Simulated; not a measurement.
**InSb: isotropic strain −1.11 %**

Base system: InSb in the rock salt structure (space group Fm-3m, No. 225; a = 6.088 Å), a hypothetical cell at zero pressure; ordinary InSb has the zinc blende structure.

It is then changed as follows: every lattice vector is shortened by 1.11 %, atoms relaxed at fixed cell.

Level of theory: plane-wave PAW DFT at the r2SCAN level (unnamed code 500 eV), no SOC. k-mesh 13×13×13 (Γ-centred); smearing 0.05 eV (Fermi–Dirac).

The volume per atom decreases by 0.93 Å³ (28.20 Å³ → 27.27 Å³) and the shortest interatomic distance shrinks by 0.034 Å (3.044 Å → 3.010 Å). The energy goes up by 5.6 meV/atom and the pressure goes from zero to 2.0 GPa. The band gap remains zero.

Relaxations can't break the symmetry they start with, and stability was not tested.
